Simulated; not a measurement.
B on the Rh site in fcc Rh (start: the Rh site; 32-site cell, 6×6×6 shifted sampling), host crystal and elements as references (Δμ(Rh) = 0.00 eV, Δμ(B) = 0.00 eV; B taken from its element, since no compound that bounds it was computed at this level; only phases computed here count, gases as isolated molecules at 0 K). The numbers are results of PBE, PAW (plane waves to 420 eV), not measurements. In charge state 0 (not spin-polarised) the formation energy is 1.85 eV. The crystal has 7.12 × 10^22 Rh sites per cm³.

**Question.** Estimate the equilibrium concentration at 1100 K in the dilute limit, leaving out vibrational entropy and degeneracy.

**Answer.** kT = 0.0948 eV; c = N exp(−E_f / kT) = 7.12 × 10^22 × exp(−19.5) ≈ 2 × 10^14 cm^-3. An error of 0.2 eV in E_f moves this by a factor of 8.
